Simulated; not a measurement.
Take CsSnBr$_{3}$ in the cubic perovskite structure (space group Pm-3m, No. 221; a = 5.7645 Å) as the base.

Perturbation: full substitution Cs → Na; the structure is relaxed again.

Levels (PAW): PBEsol (420 eV, no spin-orbit coupling); HSE06 (420 eV, no SOC).

The geometry is relaxed with PBEsol.

| Item | Value |
|---|---|
| PBEsol band gap | 0.13 eV |

Problem. How does going to HSE06 change the band gap?

Solution. The band gap rises by 0.46 eV, from 0.13 eV to 0.59 eV.

Single points use the geometry relaxed with PBEsol. HSE06 gaps are upper bounds (no full band path). Whether these cells are dynamically stable was not tested. As relaxed here, NaSnBr3 is a hypothetical phase, not in the database extracts checked. Many cubic perovskites are stable only at high temperature; tilts and polar distortions were not tested. The zero or small gap of NaSnBr3 and CsSnBr3 can change with the level of theory.
